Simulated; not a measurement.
## Band gap of YOF (P4/nmm, No. 129, 6 atoms in the cell; start mp-10219) at several levels of theory

No measured value is used here.

```csv
level (code),value (eV),cell (Å³/atom)
PBEsol,5.04,13.12
PBEsol+SOC,5.03 (indirect),13.12
dielectric-dependent PBEsol hybrid,?,13.12
HSE06,6.75,13.12
HSE06+SOC,6.75 (indirect),13.12
PBE0,?,13.12
```

**Question.** What belongs in the gaps?

**Answer.** 
- dielectric-dependent PBEsol hybrid, value (eV): 7.68
- PBE0, value (eV): 7.47

Computed values are for a static lattice. Levels without +SOC have no spin–orbit coupling; where heavier elements are present it shifts gaps, mostly down, and can invert bands.  PBEsol: the gap is read on the k mesh or supercell of the run alone and can be too large. PBEsol: the relaxation could not lower the start's symmetry, so the cell can be a saddle point above a distorted one. Values are at the PBEsol cell; PBEsol at the level's own equilibrium cell. Cutoffs and k meshes differ between the levels. The program's density-functional and Hartree–Fock values are scalar-relativistic unless marked +SOC, with PAW data made under PBE.

A start named mp-… is a Materials Project structure, which need not be a measured phase.
